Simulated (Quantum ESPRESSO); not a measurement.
## A self-consistent single point of PbIF (P4/nmm, 6 atoms in the cell) with Quantum ESPRESSO

Computed with PBEsol, GBRV 1.5 ultrasoft (PBESOL) pseudopotentials (plane waves; Quantum ESPRESSO 7.5).

Input:

```fortran
&control
 calculation = 'scf'
 prefix = 'run'
 outdir = './out'
 pseudo_dir = './'
 tprnfor = .true.
 tstress = .true.
/
&system
 ibrav = 0
 nat = 6
 ntyp = 3
 ecutwfc = 40
 ecutrho = 200
 occupations = 'smearing'
 smearing = 'marzari-vanderbilt'
 degauss = 0.0099958
/
&electrons
 conv_thr = 1.0d-10
/
ATOMIC_SPECIES
Pb   207.2000  pb_pbesol_v1.uspp.F.UPF
I    126.9045  i_pbesol_v1.uspp.F.UPF
F     18.9984  f_pbesol_v1.4.uspp.F.UPF
CELL_PARAMETERS angstrom
   4.2374000000     0.0000000000     0.0000000000
   0.0000000000     4.2374000000     0.0000000000
   0.0000000000     0.0000000000     8.8000000000
ATOMIC_POSITIONS crystal
Pb    0.5000000000    0.0000000000    0.1639200000
Pb    0.0000000000    0.5000000000    0.8360800000
I     0.5000000000    0.0000000000    0.6629700000
I     0.0000000000    0.5000000000    0.3370300000
F     0.0000000000    0.0000000000    0.0000000000
F     0.5000000000    0.5000000000    0.0000000000
K_POINTS automatic
7 7 4  0 0 0
```

Output (repeated stretches shortened):

```
     Message from routine setup:
     using ibrav=0 with symmetry is DISCOURAGED, use correct ibrav instead
     G-vector sticks info
     --------------------
     sticks:   dense  smooth     PW     G-vecs:    dense   smooth      PW
     Sum        1009     805    241                50779    36343    5733

     bravais-lattice index     =            0
     lattice parameter (alat)  =       8.0075  a.u.
     unit-cell volume          =    1066.2970 (a.u.)^3
     number of atoms/cell      =            6
     number of atomic types    =            3
     number of electrons       =        56.00
     number of Kohn-Sham states=           34
     kinetic-energy cutoff     =      40.0000  Ry
     charge density cutoff     =     200.0000  Ry
     scf convergence threshold =      1.0E-10
     mixing beta               =       0.7000
     number of iterations used =            8  plain     mixing
     Exchange-correlation= SLA  PW   PSX  PSC
                           (   1   4  10   8   0   0   0)

     crystal axes: (cart. coord. in units of alat)
               a(1) = (   1.000000   0.000000   0.000000 )
               a(2) = (   0.000000   1.000000   0.000000 )
               a(3) = (   0.000000   0.000000   2.076745 )

     reciprocal axes: (cart. coord. in units 2 pi/alat)
               b(1) = (  1.000000  0.000000  0.000000 )
               b(2) = (  0.000000  1.000000  0.000000 )
               b(3) = (  0.000000  0.000000  0.481523 )

     ./pb_pbesol_v1.uspp.F.UPF
     Pseudo is Ultrasoft + core correction, Zval = 14.0
     Using radial grid of  899 points,  6 beta functions with:
     Q(r) pseudized with  6 coefficients,  rinner =    1.000   1.000   1.000
                                                       1.000   1.000

     ./i_pbesol_v1.uspp.F.UPF
     Pseudo is Ultrasoft + core correction, Zval =  7.0
     Using radial grid of  893 points,  6 beta functions with:
     Q(r) pseudized with  8 coefficients,  rinner =    1.500   1.500   1.500
                                                       1.500   1.500

     ./f_pbesol_v1.4.uspp.F.UPF
     Pseudo is Ultrasoft, Zval =  7.0
     Using radial grid of  799 points,  4 beta functions with:
     Q(r) pseudized with  8 coefficients,  rinner =    0.950   0.950   0.950

     atomic species   valence    mass     pseudopotential
     Pb               14.00   207.20000     Pb( 1.00)
     I                 7.00   126.90450     I ( 1.00)
     F                 7.00    18.99840     F ( 1.00)

     16 Sym. Ops., with inversion, found ( 8 have fractional translation)

   Cartesian axes

     site n.     atom                  positions (alat units)
         1        Pb     tau(   1) = (   0.5000000   0.0000000   0.3404201  )
         2        Pb     tau(   2) = (   0.0000000   0.5000000   1.7363251  )
         3        I      tau(   3) = (   0.5000000   0.0000000   1.3768197  )
         4        I      tau(   4) = (   0.0000000   0.5000000   0.6999254  )
         5        F      tau(   5) = (   0.0000000   0.0000000   0.0000000  )
         6        F      tau(   6) = (   0.5000000   0.5000000   0.0000000  )

     number of k points=    30  Marzari-Vanderbilt smearing, width (Ry)=  0.0100
                       cart. coord. in units 2pi/alat
        k(    1) = (   0.0000000   0.0000000   0.0000000), wk =   0.0102041
        k(    2) = (   0.0000000   0.0000000   0.1203807), wk =   0.0204082
        k(    3) = (   0.0000000   0.0000000  -0.2407614), wk =   0.0102041
   [... 27 lines left out ...]

     Dense  grid:    50779 G-vectors     FFT dimensions: (  40,  40,  75)

     Smooth grid:    36343 G-vectors     FFT dimensions: (  36,  36,  72)

     Initial potential from superposition of free atoms

     starting charge      55.9956, renormalised to      56.0000

     negative rho (up, down):  3.195E-02 0.000E+00

     Self-consistent Calculation

     iteration #  1     ecut=    40.00 Ry     beta= 0.70
     Davidson diagonalization with overlap
     ethr =  1.00E-02,  avg # of iterations =  2.1

     Threshold (ethr) on eigenvalues was too large:
     Diagonalizing with lowered threshold

     Davidson diagonalization with overlap
     ethr =  9.44E-04,  avg # of iterations =  1.0

     negative rho (up, down):  2.836E-02 0.000E+00

     total energy              =    -555.14455647 Ry
     estimated scf accuracy    <       0.51087192 Ry

     iteration #  2     ecut=    40.00 Ry     beta= 0.70
     Davidson diagonalization with overlap
     ethr =  9.12E-04,  avg # of iterations =  2.2

     negative rho (up, down):  2.920E-02 0.000E+00

     total energy              =    -555.04476291 Ry
     estimated scf accuracy    <       1.62056295 Ry

     iteration #  3     ecut=    40.00 Ry     beta= 0.70
     Davidson diagonalization with overlap
     ethr =  9.12E-04,  avg # of iterations =  2.1

     negative rho (up, down):  2.933E-02 0.000E+00

     total energy              =    -555.37444879 Ry
     estimated scf accuracy    <       0.17277524 Ry

   [... 8 blocks of this kind left out ...]

     iteration # 12     ecut=    40.00 Ry     beta= 0.70
     Davidson diagonalization with overlap
     ethr =  1.37E-11,  avg # of iterations =  3.5

     negative rho (up, down):  2.914E-02 0.000E+00

     total energy              =    -555.39704057 Ry
     estimated scf accuracy    <          5.2E-10 Ry

     iteration # 13     ecut=    40.00 Ry     beta= 0.70
     Davidson diagonalization with overlap
     ethr =  9.23E-13,  avg # of iterations =  5.4

     negative rho (up, down):  2.914E-02 0.000E+00

     End of self-consistent calculation

          k = 0.0000 0.0000 0.0000 (  4541 PWs)   bands (ev):

   -16.6973 -16.3513 -10.3090 -10.3044 -10.3044 -10.2852 -10.2848 -10.2574
   -10.2574 -10.2355 -10.2208 -10.1579  -6.1144  -5.8047  -1.5884  -0.7519
     0.9807   0.9807   2.0792   2.3021   2.3021   3.0031   4.2134   4.7053
     4.7053   5.0118   5.0118   5.5353   7.9373   9.1744  10.9214  10.9214
    11.1730  11.1730

          k = 0.0000 0.0000 0.1204 (  4505 PWs)   bands (ev):

   -16.6973 -16.3513 -10.3089 -10.3043 -10.3043 -10.2852 -10.2848 -10.2575
   -10.2575 -10.2355 -10.2208 -10.1579  -6.1328  -5.7828  -1.6045  -0.7433
     0.9825   0.9825   2.0793   2.3019   2.3019   3.0304   4.1523   4.6167
     4.6167   5.1119   5.1119   5.6904   7.6946   9.1669  10.7871  10.7871
    11.2847  11.2847

   [... 28 blocks of this kind left out ...]

     the Fermi energy is     6.9439 ev

!    total energy              =    -555.39704057 Ry
     estimated scf accuracy    <          9.8E-12 Ry
     smearing contrib. (-TS)   =      -0.00000000 Ry
     internal energy E=F+TS    =    -555.39704057 Ry

     The total energy is F=E-TS. E is the sum of the following terms:
     one-electron contribution =    -245.45706881 Ry
     hartree contribution      =     157.62742921 Ry
     xc contribution           =    -240.21516301 Ry
     ewald contribution        =    -227.35223796 Ry

     convergence has been achieved in  13 iterations

     negative rho (up, down):  2.914E-02 0.000E+00

     Forces acting on atoms (cartesian axes, Ry/au):

     atom    1 type  1   force =     0.00000000    0.00000000   -0.00376297
     atom    2 type  1   force =     0.00000000    0.00000000    0.00376297
     atom    3 type  2   force =     0.00000000    0.00000000    0.00244485
     atom    4 type  2   force =     0.00000000    0.00000000   -0.00244485
     atom    5 type  3   force =     0.00000000    0.00000000    0.00000000
     atom    6 type  3   force =     0.00000000    0.00000000    0.00000000

     Total force =     0.006346     Total SCF correction =     0.000007

     negative rho (up, down):  2.914E-02 0.000E+00
          total   stress  (Ry/bohr**3)                   (kbar)     P=      -12.44
  -0.00010267   0.00000000   0.00000000          -15.10        0.00        0.00
   0.00000000  -0.00010267   0.00000000            0.00      -15.10        0.00
   0.00000000   0.00000000  -0.00004834            0.00        0.00       -7.11

   JOB DONE.
```

The run converged in 13 iterations.

The starting cell comes from a database of published, mostly measured structures (it also holds non-ambient and calculated ones), without a prior relaxation at this level.

Cost on one core of a shared machine: roughly 2 min.
